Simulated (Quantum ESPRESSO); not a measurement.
**Short convergence ladders for a (001) slab of Os (cut from a parent of space group no. 194; 4 atoms in the cell)**

```
Os
1.0
    2.71635     0.00000     0.00000
   -1.35817     2.35243     0.00000
    0.00000     0.00000    20.44758
Os
4
Direct
  0.66667   0.33333   0.34234
  0.33333   0.66667   0.44745
  0.66667   0.33333   0.55255
  0.33333   0.66667   0.65766
```

Base method: PBE, SSSP 1.1.2 efficiency (PBE) pseudopotentials (plane waves; Quantum ESPRESSO).

Base settings: ecutwfc = 40 Ry; ecutrho = 320 Ry; occupations = smearing; smearing = fd; degauss = 0.0073499 Ry; mixing_mode = local-TF; potentials = {Os: Os_pbe_v1.2.uspp.F.UPF}; K_POINTS = automatic 6 6 1 0 0 0; conv_thr = 1e-10 Ry; mixing_beta = 0.4.

The count of work is k-points × plane waves × bands × iterations; it is no time. Core times come from one kind of shared machine, to one figure; runs under 30 s give none.

**The vacuum**

The mesh stays at the base's, so the ladder's end is converged at best in this setting alone.

Only quantities that move along the ladder and can be compared are tabulated.

| vacuum between outermost atoms (Å) | free energy less the last step's (meV/atom) | largest difference of a force vector from the last step's (eV/Å) | count of work / last | core time / last (rough) |
|---|---|---|---|---|
| 3.0 | -292.99 | 1.883 | 0.16 | 0.2 |
| 5.0 | 8.40 | 0.059 | 0.24 | 0.4 |
| 14.0 | -0.01 | 0.000 | 0.45 | 0.5 |
| 30.0 | 0.00 | 0.000 | 1.0 | 1 |

Smallest vacuum between outermost atoms (Å) that holds the free energy within 5 meV/atom of the last step, with all finer ones: 14.0; the step before is off by 8.4 meV/atom.

Smallest vacuum between outermost atoms (Å) that holds the forces within 0.005 eV/Å of the last step, with all finer ones: 14.0; the step before is off by 0.059 eV/Å.

**The k-point mesh**

Only quantities that move along the ladder and can be compared are tabulated.

```csv
K_POINTS,free energy less the last step's (meV/atom),largest difference of a force vector from the last step's (eV/Å),count of work / last,core time / last (rough)
automatic 3 3 1 0 0 0,613.63,0.477,0.035,0.2
automatic 5 5 1 0 0 0,-14.61,0.300,0.064,0.4
automatic 6 6 1 0 0 0,-12.21,0.311,0.072,0.2
automatic 30 30 1 0 0 0,0.00,0.000,1.0,1
```

Coarsest K_POINTS that holds the free energy within 5 meV/atom: not settled: the last two steps still differ by 12 meV/atom, over half the tolerance, so the ladder does not show it.

Coarsest K_POINTS that holds the forces within 0.02 eV/Å: not settled: the last two steps still differ by 0.31 eV/Å, over half the tolerance, so the ladder does not show it.

**The plane-wave cutoff**

Moved along: ecutrho.

The mesh stays at the base's, so the ladder's end is converged at best in this setting alone.

Only quantities that move along the ladder and can be compared are tabulated.

| ecutwfc | free energy less the last step's (meV/atom) | largest difference of a force vector from the last step's (eV/Å) | count of work / last | core time / last (rough) |
|---|---|---|---|---|
| 20 Ry | 6898.80 | 0.232 | 0.14 | 0.1 |
| 28 Ry | 451.00 | 0.076 | 0.22 | 0.3 |
| 40 Ry | 18.70 | 0.001 | 0.35 | 0.3 |
| 80 Ry | 0.00 | 0.000 | 1.0 | 1 |

Coarsest ecutwfc that holds the forces within 0.005 eV/Å of the last step, with all finer ones: 40 Ry, at 0.35 of the last step's count of work and about 0.3 of the last step's time; the step before is off by 0.076 eV/Å.

Coarsest ecutwfc that holds the free energy within 5 meV/atom: not settled: the last two steps still differ by 19 meV/atom, over half the tolerance, so the ladder does not show it.

On the base run: the starting cell has typed, rounded lattice constants, without a prior relaxation at this level. The slab is cut from that crystal, and its faces are unrelaxed. Its lattice was rescaled by up to half a per cent. Spin polarisation is off. Without a gap this mesh is coarse (it stands for a supercell whose shortest in-plane vector is 16 Å).
